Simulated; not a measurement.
Cell and atoms of amorphous Hf$_{14}$O$_{35}$Si$_{4}$: The frame is taken from the quench, at a set temperature of 300 K (mean kinetic temperature of the stretch 366 K), run with the CHGNet potential and a short-range wall. O atoms were pushed apart under 1.9 Å during the dynamics, to hinder bonds among them. The volume is set by the preparation, not predicted. It is a model cell: composition and starting density were chosen by hand, and all elements were melted together. Formal charges leave 2 electrons over. Levels lie close to the Fermi energy in this frame, and no moments were tried. The stretch lasted under a few ps.

```
CELL_PARAMETERS angstrom
      8.91219     0.00000     0.00000
      0.00000     8.91219     0.00000
      0.00000     0.00000     8.91219
ATOMIC_POSITIONS crystal
  Hf 0.41625 0.97573 0.61209
  Hf 0.99252 0.84257 0.67837
  Hf 0.36855 0.80299 0.28951
  Hf 0.49246 0.24381 0.37491
  Hf 0.31592 0.71246 0.88126
  Hf 0.02836 0.68667 0.05300
  Hf 0.12376 0.07283 0.29145
  Hf 0.76955 0.93197 0.41203
  Hf 0.30096 0.33948 0.08833
  Hf 0.26900 0.39449 0.55927
  Hf 0.55629 0.61269 0.62002
  Hf 0.74001 0.43914 0.16812
  Hf 0.88800 0.09948 0.03098
  Hf 0.65779 0.79432 0.00578
  O  0.42855 0.94967 0.86301
  O  0.11169 0.19090 0.09727
  O  0.88701 0.85964 0.98320
  O  0.65179 0.04206 0.99699
  O  0.24014 0.60960 0.37321
  O  0.07928 0.67660 0.83400
  O  0.01908 0.07094 0.51900
  O  0.66125 0.82848 0.25130
  O  0.13811 0.28282 0.71191
  O  0.75948 0.86308 0.62372
  O  0.51424 0.37267 0.17572
  O  0.80025 0.62127 0.03525
  O  0.88478 0.06728 0.25969
  O  0.36125 0.53863 0.71462
  O  0.22671 0.55284 0.03821
  O  0.22873 0.86598 0.68817
  O  0.39342 0.20025 0.58660
  O  0.84290 0.25670 0.64508
  O  0.97971 0.05080 0.81085
  O  0.16013 0.84443 0.18706
  O  0.38792 0.07755 0.15847
  O  0.81867 0.30889 0.02380
  O  0.48985 0.44236 0.47732
  O  0.75625 0.35513 0.37562
  O  0.99400 0.76312 0.46654
  O  0.42257 0.25304 0.92654
  O  0.97175 0.55651 0.24337
  O  0.47963 0.78744 0.49627
  O  0.55246 0.67602 0.84493
  O  0.77460 0.54634 0.62019
  O  0.61488 0.07273 0.46291
  O  0.02151 0.46214 0.50272
  O  0.44339 0.77293 0.08134
  O  0.25672 0.28590 0.33174
  O  0.29406 0.98299 0.41010
  Si 0.05596 0.61267 0.39371
  Si 0.84316 0.40562 0.52856
  Si 0.47215 0.08255 0.98893
  Si 0.00434 0.17356 0.67651
```

Calculation: PBE, scalar-relativistic without spin-orbit coupling (plane waves to 420 eV, PAW). Sampling: the zone centre alone; Fermi-Dirac width 0.02 eV; no spin polarisation. One k-point is coarse where levels lie close to the Fermi energy, as here: forces can move by some tenths of an eV/Å on a denser mesh.

Q: What static pressure (without the ions' kinetic part) does the frame have on this sampling and cutoff?

A: 1.28 GPa

Q: What forces act on the atoms?

A: 
```json
[
 {"atom": "Hf1", "Fx": "-1.08", "Fy": "0.16", "Fz": "1.21"},
 {"atom": "Hf2", "Fx": "0.67", "Fy": "-0.38", "Fz": "2.73"},
 {"atom": "Hf3", "Fx": "0.02", "Fy": "-0.46", "Fz": "-0.69"},
 {"atom": "Hf4", "Fx": "0.88", "Fy": "-0.89", "Fz": "-0.52"},
 {"atom": "Hf5", "Fx": "0.97", "Fy": "1.38", "Fz": "-1.72"},
 {"atom": "Hf6", "Fx": "-1.22", "Fy": "0.85", "Fz": "-0.15"},
 {"atom": "Hf7", "Fx": "0.51", "Fy": "-0.32", "Fz": "0.25"},
 {"atom": "Hf8", "Fx": "0.16", "Fy": "-0.22", "Fz": "-1.00"},
 {"atom": "Hf9", "Fx": "-0.99", "Fy": "-0.04", "Fz": "0.35"},
 {"atom": "Hf10", "Fx": "-0.86", "Fy": "0.10", "Fz": "1.34"},
 {"atom": "Hf11", "Fx": "0.59", "Fy": "0.89", "Fz": "1.18"},
 {"atom": "Hf12", "Fx": "-0.19", "Fy": "2.25", "Fz": "-1.40"},
 {"atom": "Hf13", "Fx": "0.16", "Fy": "-0.44", "Fz": "-0.84"},
 {"atom": "Hf14", "Fx": "0.92", "Fy": "-0.19", "Fz": "0.72"},
 {"atom": "O15", "Fx": "-0.28", "Fy": "0.85", "Fz": "-0.56"},
 {"atom": "O16", "Fx": "-0.80", "Fy": "-0.16", "Fz": "-0.55"},
 {"atom": "O17", "Fx": "0.39", "Fy": "1.86", "Fz": "0.38"},
 {"atom": "O18", "Fx": "1.11", "Fy": "0.28", "Fz": "0.50"},
 {"atom": "O19", "Fx": "-0.19", "Fy": "0.14", "Fz": "0.83"},
 {"atom": "O20", "Fx": "-0.81", "Fy": "0.91", "Fz": "-1.18"},
 {"atom": "O21", "Fx": "0.27", "Fy": "-0.71", "Fz": "0.44"},
 {"atom": "O22", "Fx": "-0.01", "Fy": "-0.52", "Fz": "0.13"},
 {"atom": "O23", "Fx": "0.97", "Fy": "0.92", "Fz": "-0.18"},
 {"atom": "O24", "Fx": "1.29", "Fy": "-0.51", "Fz": "0.86"},
 {"atom": "O25", "Fx": "0.72", "Fy": "0.36", "Fz": "0.57"},
 {"atom": "O26", "Fx": "-0.71", "Fy": "-1.89", "Fz": "0.79"},
 {"atom": "O27", "Fx": "1.16", "Fy": "-0.51", "Fz": "-0.73"},
 {"atom": "O28", "Fx": "-1.61", "Fy": "-0.52", "Fz": "-0.43"},
 {"atom": "O29", "Fx": "0.74", "Fy": "-1.26", "Fz": "-0.09"},
 {"atom": "O30", "Fx": "0.00", "Fy": "-0.23", "Fz": "-0.05"},
 {"atom": "O31", "Fx": "-0.35", "Fy": "0.51", "Fz": "-0.15"},
 {"atom": "O32", "Fx": "0.19", "Fy": "1.49", "Fz": "-0.74"},
 {"atom": "O33", "Fx": "-0.08", "Fy": "0.22", "Fz": "-0.44"},
 {"atom": "O34", "Fx": "-1.41", "Fy": "0.68", "Fz": "0.15"},
 {"atom": "O35", "Fx": "1.03", "Fy": "0.25", "Fz": "-0.39"},
 {"atom": "O36", "Fx": "0.13", "Fy": "-0.87", "Fz": "-0.53"},
 {"atom": "O37", "Fx": "-0.05", "Fy": "0.79", "Fz": "0.19"},
 {"atom": "O38", "Fx": "0.14", "Fy": "-0.21", "Fz": "0.59"},
 {"atom": "O39", "Fx": "-0.65", "Fy": "0.78", "Fz": "-0.25"},
 {"atom": "O40", "Fx": "0.01", "Fy": "-1.26", "Fz": "-0.12"},
 {"atom": "O41", "Fx": "-0.52", "Fy": "0.09", "Fz": "-0.28"},
 {"atom": "O42", "Fx": "0.81", "Fy": "-1.24", "Fz": "0.02"},
 {"atom": "O43", "Fx": "0.67", "Fy": "-0.38", "Fz": "-0.96"},
 {"atom": "O44", "Fx": "-0.72", "Fy": "-0.22", "Fz": "-0.67"},
 {"atom": "O45", "Fx": "-1.28", "Fy": "0.65", "Fz": "-0.22"},
 {"atom": "O46", "Fx": "0.70", "Fy": "-0.06", "Fz": "0.05"},
 {"atom": "O47", "Fx": "-1.36", "Fy": "-0.71", "Fz": "0.29"},
 {"atom": "O48", "Fx": "0.23", "Fy": "0.02", "Fz": "0.30"},
 {"atom": "O49", "Fx": "0.78", "Fy": "-0.07", "Fz": "0.70"},
 {"atom": "Si50", "Fx": "1.29", "Fy": "-1.11", "Fz": "-0.94"},
 {"atom": "Si51", "Fx": "-0.41", "Fy": "-0.98", "Fz": "2.40"},
 {"atom": "Si52", "Fx": "-1.01", "Fy": "0.31", "Fz": "-0.42"},
 {"atom": "Si53", "Fx": "-0.95", "Fy": "-0.38", "Fz": "-0.75"}
]
```
(forces in eV/Å)
